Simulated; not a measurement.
The parent structure is HfO2 in the fluorite structure (space group Fm-3m, No. 225; a = 5.059 Å). Axes: x, y, z lie along the cube axes.

Method: r2SCAN, no SOC, earlier PAW set.

Before the change:

* **Band gap**: 4.30 eV

It is then changed as follows: uniaxial stress, 2 GPa tension along x; all other stress components relax to zero.

### Question
What does the calculation give for the band gap after the change?

### Answer
The band gap drops by 0.02 eV to 4.28 eV.

### Question
Estimate the effect on the strain response.

### Answer
The strain response (xx, yy, zz) is (+0.36, −0.05, −0.05) %.

With Hf present, leaving out spin-orbit coupling can change the band edges. The three-atom cell holds the oxygens on their symmetric sites: without thermal motion, cubic HfO2 is unstable to oxygen shifts towards the tetragonal phase, which need a larger cell, so both results are for the symmetry-held structure. This is not the structure that HfO2 has at room temperature and ambient pressure.
